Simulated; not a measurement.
Take Ta$_{2}$O$_{5}$ (space group Pmmm, No. 47; a = 3.6700 Å, b = 3.8590 Å, c = 6.4332 Å; a cell from a computed database, its experimental status unchecked) as the base.

Now apply this change: cell and atoms relaxed at a pressure of 5 GPa.

Levels (PAW): PBEsol (420 eV, without spin-orbit coupling); PBEsol+SOC (420 eV, spin-orbit coupling included).

The geometry is relaxed with PBEsol.

| Property | Value |
|---|---|
| PBEsol lowest conduction level above the VBM at special points | X 0.34 eV; U 0.40 eV; Γ 0.47 eV; S 0.54 eV |
| PBEsol width of the top valence band | 1.56 eV |

Q: What is the electron mass with PBEsol+SOC, and how does going from PBEsol to PBEsol+SOC change the lowest conduction level above the VBM at special points and width of the top valence band?

A: The electron mass is 0.94 mₑ along a, 0.33 mₑ along b, 2.3 mₑ along c (at X); the lowest conduction level above the VBM at special points becomes X 0.25 eV; U 0.35 eV; Γ 0.45 eV; S 0.54 eV (PBEsol: X 0.34 eV; U 0.40 eV; Γ 0.47 eV; S 0.54 eV); the width of the top valence band is still 1.56 eV.

Single points use the geometry relaxed with PBEsol. Differences between runs with and without spin-orbit coupling are approximate. With Ta present, leaving out spin-orbit coupling can change the band edges. The levels and masses belong to the bands next to the band gap. Load acts through the strain it causes; cell and atoms are relaxed under it. Effective masses come from finite differences of ±0.01 Å⁻¹. Stability against distortions was not tested. Competing high-pressure phases were not computed.
